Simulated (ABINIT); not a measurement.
Sensitivity of a calculation on SrIn2Pd (Cmcm, 8 atoms in the cell) to its settings

```
CELL_PARAMETERS angstrom
      2.27643    -5.45925     0.00000
      2.27643     5.45925     0.00000
      0.00000     0.00000     7.97876
ATOMIC_POSITIONS crystal
  Sr 0.94054 0.05946 0.25000
  Sr 0.05946 0.94054 0.75000
  In 0.65434 0.34566 0.44555
  In 0.34566 0.65434 0.55445
  In 0.34566 0.65434 0.94555
  In 0.65434 0.34566 0.05445
  Pd 0.21968 0.78032 0.25000
  Pd 0.78032 0.21968 0.75000
```

Base run A: LDA (PW92), PAW (JTH v2.0 LDA PAW) (ABINIT), self-consistent single point.

Its settings: pseudos = [Sr.LDA_PW-JTH.xml, In.LDA_PW-JTH.xml, Pd.LDA_PW-JTH.xml]; ecut = 653 eV; pawecutdg = 1306 eV; ixc = 7; occopt = 3; tsmear = 0.1 eV; ngkpt = 4 4 3; nshiftk = 1; shiftk = 0 0 0; potentials = JTH v2.0 LDA PAW; nband = 67; kptopt = 1; nstep = 100; tolvrs = 1e-10.

The starting cell comes from a database of computed structures (which also holds hypothetical and non-ambient phases and stackings), without a prior relaxation at this level. Spin polarisation is off. In the base run, with a pressure of about -4 GPa the cell is away from its equilibrium volume at this level. Without a gap this mesh is coarse (it stands for a supercell whose shortest vector is 18 Å).

ΔF is the free energy per atom less that of run A. 

These are the values that this program gave, and no reference: the one-centre exchange-correlation terms come from a truncated expansion.

```tsv
run	change	ΔF (meV/atom)	pressure (GPa)	largest force (eV/Å)	k-points
A	base	0.00	-4.36	0.047	14
B	ngkpt: 4 4 3 → 2 2 1	-137.7	-4.87	0.333	3
C	nband: 67 → 58	0.00	-4.36	0.047	14
D	ecut: 653 eV → 256 eV; pawecutdg: 1306 eV → 512 eV	2430.6	-91.92	0.076	14
```

Run B against A: The free energy falls by 138 meV/atom, the pressure goes from -4.36 to -4.87 GPa and the largest force goes from 0.047 to 0.333 eV/Å.

Run D against A: The free energy rises by 2.43 eV/atom, the pressure goes from -4.36 to -91.92 GPa and the largest force goes from 0.047 to 0.076 eV/Å.

Run C against A: The free energy stays essentially unchanged (within 1 meV/atom), the pressure stays at -4.36 GPa and the largest force stays at 0.047 eV/Å.
